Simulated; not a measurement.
**Amorphous gallium oxide (Ga28O42)**

Preparation: random packing, a CHGNet melt and quench, and a DFT relaxation. O atoms were pushed apart under 1.9 Å during the dynamics, to hinder bonds among them. The hot cell started wider than the set density and was brought back towards it in steps. It is the lowest in DFT energy of 2 quenches. It is a model cell: composition and starting density were chosen by hand, and all elements were melted together. No dispersion term was used.

Methods: PBE, scalar-relativistic without spin-orbit coupling; r2SCAN, scalar-relativistic without spin-orbit coupling. Geometry, pressure, stress and energy are those of the PBE run. Its sampling: a 2×2×2 Γ-centred mesh; Fermi-Dirac width 0.02 eV; no spin polarisation. Other functionals are single points at the zone centre (r2SCAN at 500 eV), free to take moments where seeds were set. At PBE the levels at the filled edge of the gap are localised (band-tail or defect states), and the nearest spread-out levels lie 1.9 eV apart at the zone centre.

* **Number of atoms in the cell**: 70
* **Density (volume relaxed, without dispersion)**: 4.62 g/cm³
* **Volume per atom**: 13.48 Å³
* **Pressure on a 2×2×2 Γ-centred mesh**: 0.00 GPa
* **Largest force and stress component on that mesh (the relaxation ran on the zone centre alone)**: 0.04 eV/Å and 1.8 GPa
* **Energy relative to beta Ga2O3 (lowest mix at this level among the phases computed, not always the ambient ones)**: 0.138 eV/atom
* **Level gap on a 2×2×2 Γ-centred mesh (PBE)**: 1.51 eV
* **Level gap at the zone centre (PBE)**: 1.52 eV
* **Level gap at the zone centre (r2SCAN)**: 2.03 eV

Neighbours within Ga-Ga 2.68 Å, Ga-O 2.30 Å, O-O 1.58 Å count as bonded. Two cations that share two anions don't count as bonded, nor two that share one unless they lie closer than Ga-Ga 2.61 Å.

- Mean coordination of Ga by anions: 4.29 (20 with 4, 8 with 5)
- Mean coordination of O: 2.86 (7 with 2, 34 with 3, 1 with 4)
- Mean Ga-O bond: 1.911 Å (spread 0.075 Å, 120 counted)
- Bond angle at Ga: mean 108.1°, spread 20.0°

Its density started from a set value of 4.56 g/cm³. The quench (nominally 53 K/ps over its main leg) was far faster than any real one, so the model tends to hold more defects than a real film. One small periodic cell is one sample of the glass; other quenches scatter about these values. The volume was free in the relaxation, at fixed shape. Stress components on the final sampling reach 1.8 GPa.
